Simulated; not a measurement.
Surface energy of the Zn(0001) slab, the mean of its two faces: levels of theory

Consider the surface energy of the Zn(0001) slab, the mean of its two faces. Reaction: 24 Zn (hcp) → cell A.

A: a slab of Zn (hcp, P6₃/mmc) cut along (0001), 24 atoms, hexagonal cell of 5.29 Å (24.2 Å²), symmetry P-3m1, 12.6 Å thick under 16 Å of vacuum, in-plane vectors held at the crystal's; planes from bottom to top: Zn4 × 6; all atoms within 0.5 Å of the crystal's sites, so no reconstruction; spin state with PBE: run without spin.

Method: PAW, neutral cells at 0 K with nuclei at rest, on structures from PBE. The program runs with its default PAW set. Other levels take these structures. The lattices are those relaxed with PBE, so at other levels the solids can be strained, which adds to the spread. Larger cells are relaxed from a start prepared with the learned potential CHGNet till forces fall under 0.03 eV/Å, which some starts already meet. A dispersion term (D3(BJ), or D4 for r2SCAN) was computed beside these levels and is taken off wherever the name lacks it.

```json
[
 {"Method": "PBE", "value (J/m²)": "0.29"},
 {"Method": "PBE+D3(BJ)", "value (J/m²)": "[?]"},
 {"Method": "LDA", "value (J/m²)": "0.57"},
 {"Method": "PBEsol", "value (J/m²)": "[?]"},
 {"Method": "RPBE", "value (J/m²)": "0.16"},
 {"Method": "r2SCAN+D4", "value (J/m²)": "0.54"}
]
```

Problem. Some entries are withheld; supply them.

Solution. 
- PBE+D3(BJ), value (J/m²): 0.76
- PBEsol, value (J/m²): 0.50

The levels span 0.60 J/m², from RPBE (0.16) to PBE+D3(BJ) (0.76).

Rough cost of one single point on cell A, against PBEsol's on the same shared machine and with each level's own mesh and cutoff: r2SCAN within a factor of 2.
